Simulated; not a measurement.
InP under load (space group Imm2), PBEsol with spin-orbit coupling, rigid bands. Condition of this run: uniaxial stress along [110] of -1 GPa (compression positive) (the target of the relaxation). Band gap 0.48 eV, N_c = 2.82e17 cm⁻³ and N_v = 1.21e19 cm⁻³ at 300 K, conductivity masses along x (a = (0.02, 2.96, 2.92) Å; b = (2.96, 0.02, 2.92) Å; c = (2.97, 2.97, 0.00) Å) of 0.0552 mₑ (electrons) and 0.532 mₑ (holes). Take k_BT = 0.02585 eV.

**Question.** What thermal injection velocity √(2k_BT/πm) limits a ballistic channel along the direction named?

**Answer.** 2.29e7 cm/s for electrons and 7.38e6 cm/s for holes, a ratio of √(m_h/m_e) = 3.10, for dilute carriers.

**Question.** A film of it is 8 nm thick, with its normal along the direction named. Estimate the confinement energies in an infinite well.

**Answer.** ħ²π²/(2m t²) = 0.376 eV·nm²/(m/mₑ × t²) gives 106 meV for electrons and 11.0 meV for holes, so the gap would widen to about 0.60 eV. Finite barriers and nonparabolic bands lower this, and with several valleys or bands the heaviest mass along the normal sets the lowest level, not this average.

**Question.** Find the intrinsic carrier density and the intrinsic Fermi level.

**Answer.** n_i = √(N_c N_v) exp(−E_g/2k_BT) = 1.85e18 × exp(−9.28) = 1.7e14 cm⁻³. The level lies (k_BT/2) ln(N_v/N_c) = 49 meV from mid-gap (positive towards the conduction band). Each 0.1 eV added to the gap lowers n_i by a factor of 6.9.

Rigid bands with the computed gap; masses take one relaxation time for all states. PBEsol makes the gap of InP far too small, so the real intrinsic density is lower by orders of magnitude, and the computed electron mass is too light.
